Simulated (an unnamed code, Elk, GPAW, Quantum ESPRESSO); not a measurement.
**HfCo₂ (Fd-3m, 6 atoms in the cell) computed with different codes at matched settings**

Self-consistent single point.

```
HfCo2
1.0
    0.00000     3.40627     3.40627
    3.40627     0.00000     3.40627
    3.40627     3.40627     0.00000
Hf Co
2 4
Direct
  0.50000   0.50000   0.50000
  0.75000   0.75000   0.75000
  0.12500   0.12500   0.12500
  0.62500   0.12500   0.12500
  0.12500   0.12500   0.62500
  0.12500   0.62500   0.12500
```
Moments meant for the start (each program seeds them in its own way; μB, in the order of the atoms Hf Hf Co Co Co Co): 1.0 1.0 3.0 3.0 3.0 3.0.

All programs got the same cell, k-point mesh and kind of occupations, and the same starting moments (in the unnamed code's words: kpoints.mp_grid.grid = 7 7 7; magnetization.spin_polarized = true; scf.occupations.method = fermi_dirac; scf.occupations.width = 0.1 eV); potentials, basis and cutoffs are each program's usual ones.

| code | model | pressure (GPa) | size of the net moment (μB/atom) | cutoff |
|---|---|---|---|---|
| Elk | PBEsol, all-electron FP-LAPW, Elk's shipped species files, APW+lo basis with extra local orbitals | – | 0.01 | rgkmax 7.5 |
| unnamed code | PBEsol, PAW files made with PBE | -3.46 | 0.15 | default |
| GPAW | PBEsol, GPAW PAW datasets PBEsol (made by gpaw-setup) | -2.57 | 0.02 | 800 eV |
| Quantum ESPRESSO | PBEsol, PSlibrary ultrasoft (PBE) pseudopotentials | -4.63 | 0.28 | 55 Ry |

A dash marks a value that a program does not give, or that is left out as unsure.

The net moments differ, which can mean other magnetic states; other values may part for that reason too.

The spread over the programs that give each value: pressure within 2.06 GPa; size of the net moment within 0.27 μB/atom.

The starting cell comes from a database of computed structures (which also holds hypothetical and non-ambient phases and stackings), without a prior relaxation at this level. Its lattice was rescaled by a random factor within 2.5 % of one. On the unnamed code's run: Spin-orbit coupling is off. The moments shrank to a small part of their start, a low-spin state that need not be the lowest. The program warned that a starting moment was not kept. In the base run, with a pressure of about -3 GPa the cell is away from its equilibrium volume at this level.

Q: Why do the programs differ, and what cannot be compared?

A: Differences of this kind can come from the potentials, where these differ, and from what each basis and cutoff leave unconverged. The valence holds different numbers of electrons (unnamed code 120, GPAW 60, Quantum ESPRESSO 60). The zero of total energies and Fermi levels follows the potentials and each program's conventions, so they are not compared here. Elk treats all electrons, but the usual bases taken here (sphere radii, linearisation, local orbitals, empty states) were not tested for convergence, so the values are no reference for the others. The unnamed code's pressure is given at a fixed set of plane waves, as the other plane-wave codes print theirs; with its correction for the finite basis it is -3.35 GPa. Site moments depend on each program's spheres or projections; the total moment of the cell does not. In the pressure, Quantum ESPRESSO (by 1.16) lies more than 1 GPa from the median of the plane-wave programs.

Left out of this page: ABINIT and FLEUR (stopped by limits of time or memory).

Keys are those of the unnamed code.
